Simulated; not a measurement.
Starting structure for Ru on the 1x1 (111) surface of fcc Au (the real clean face reconstructs), one in a 2x2 cell, started at the site 'hollow Au-Au-Au over Au at depth 4.8 Å'.

```
CELL_PARAMETERS angstrom
      5.87918     0.00000     0.00000
     -2.93959     5.09152     0.00000
      0.00000     0.00000    26.50000
ATOMIC_POSITIONS crystal
  Au 0.16667 0.33333 0.36414
  Au 0.16667 0.83333 0.36414
  Au 0.66667 0.33333 0.36414
  Au 0.66667 0.83333 0.36414
  Au 0.33333 0.16667 0.45529
  Au 0.33333 0.66667 0.45529
  Au 0.83333 0.16667 0.45529
  Au 0.83333 0.66667 0.45529
  Au 0.00000 0.00000 0.54471
  Au 0.00000 0.50000 0.54471
  Au 0.50000 0.00000 0.54471
  Au 0.50000 0.50000 0.54471
  Au 0.16667 0.33333 0.63586
  Au 0.16667 0.83333 0.63586
  Au 0.66667 0.33333 0.63586
  Au 0.66667 0.83333 0.63586
  Ru 0.33333 0.16667 0.72416
```

Level of theory: PBE (plane waves to 420 eV, PAW).

Set-up: 17 atoms, 7.2 Å thick at the start under the adsorbate (thin: gaps and levels are the slab's own); mesh 6x6x1; 0.1 eV smearing; dipole correction on; 8 atoms held, the rest relaxed; symmetry of the start imposed; spin-polarised, no spin-orbit, no U, no dispersion correction. Held atoms (counted from 1): 1, 2, 3, 4, 5, 6, 7, 8.

Q: Which atoms move most when this structure relaxes, how far, and what energy is gained?

A: the energy falls by 0.46 eV. The run ends with a moment of 2.5 μB a cell. At the end it is bonded to 3 Au. In PBE it is, or lies within 0.03 eV of, the lowest of the starts that converged. Moves over a fifth of the largest (Å, atoms counted from 1):

| atom | Δx | Δy | Δz |
|---|---|---|---|
| Ru17 | 0.00 | 0.00 | -0.40 |

Path of the relaxation:

| step | E − E_final (eV) | largest force component (eV/Å) |
|---|---|---|
| 1 | 0.458 | 1.843 |
| 2 | 0.103 | 1.045 |
| 3 | 0.018 | 0.446 |
| 4 | 0.008 | 0.241 |
| 5 | 0.000 | 0.010 |
| 6 | 0.000 | 0.010 |
